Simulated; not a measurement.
# How far to go with the k-point mesh: N2 (R3, 8 atoms in the cell)

```
N2
1.0
    5.67825     0.00000     0.00000
    0.00000     5.67825     0.00000
    0.00000     0.00000     5.67825
N
8
Direct
  0.94400   0.55600   0.44400
  0.44400   0.94400   0.55600
  0.94908   0.94908   0.94908
  0.05600   0.05600   0.05600
  0.55600   0.44400   0.94400
  0.55600   0.05600   0.44400
  0.44400   0.55600   0.05600
  0.05600   0.44400   0.55600
```

Level of theory: PBE (plane waves, PAW).

Base settings: basis.ecutwfc = 420 eV; kpoints.mp_grid.grid = 5 5 5; hamiltonian.xc = pbe; hamiltonian.pseudopotentials = {kind: paw} (the program's default PAW files); scf.occupations.method = fermi_dirac; scf.occupations.width = 0.02 eV.

The second cell is the first with its lattice scaled by 0.98.

Only quantities that move along the ladder and can be compared are tabulated.

The count of work is k-points × plane waves × bands × iterations; it is no time. Core times come from one kind of shared machine, to one figure; runs under 30 s give none.

The starting cell has typed, rounded lattice constants, without a prior relaxation at this level. Its lattice was rescaled by up to half a per cent. One atom was moved a little off its site on purpose. In the base run, with a pressure of about 3 GPa the cell is away from its equilibrium volume at this level. In the base run, forces exceed 1 eV/Å. The program's pressure includes its estimate of the finite-basis (Pulay) stress.

Steps (kpoints.mp_grid.grid): 1 1 1; 2 2 2; 3 3 3; 4 4 4; 5 5 5; 6 6 6; 7 7 7; 8 8 8; 9 9 9; 10 10 10; 12 12 12; 13 13 13.

What is the coarsest kpoints.mp_grid.grid that holds the energy of the compressed cell less the first within 1 meV/atom of the last step, with all finer ones?

2 2 2, at 0.0094 of the last step's count of work; the step before is off by 3.0 meV/atom.

What is the coarsest kpoints.mp_grid.grid that holds the forces within 0.01 eV/Å of the last step, with all finer ones?

2 2 2, at 0.0094 of the last step's count of work; the step before is off by 0.038 eV/Å.

```tsv
kpoints.mp_grid.grid	free energy less the last step's (meV/atom)	energy of the compressed cell less the first (meV/atom)	pressure (GPa)	largest difference of a force vector from the last step's (eV/Å)	gap on the mesh (eV)	count of work / last	core time / last (rough)
1 1 1	5.30	49.38	3.28	0.038	7.445	0.0027	–
2 2 2	0.15	46.14	3.06	0.000	7.421	0.0094	–
3 3 3	-0.20	46.46	3.08	0.000	7.427	0.016	–
4 4 4	0.09	46.27	3.07	0.000	7.421	0.033	–
5 5 5	-0.02	46.41	3.07	0.000	7.424	0.062	–
6 6 6	0.00	46.37	3.07	0.000	7.421	0.11	–
7 7 7	-0.02	46.38	3.07	0.000	7.422	0.16	–
8 8 8	0.01	46.34	3.07	0.000	7.421	0.24	–
9 9 9	0.00	46.35	3.07	0.000	7.422	0.34	0.5
10 10 10	0.01	46.34	3.07	0.000	7.421	0.46	0.6
12 12 12	0.02	46.32	3.07	0.000	7.421	0.79	0.7
13 13 13	0.00	46.36	3.07	0.000	7.422	1.0	1
```

The gap on the mesh jumps up and down from mesh to mesh; it is no smooth measure of convergence.

Keys are those of the program.
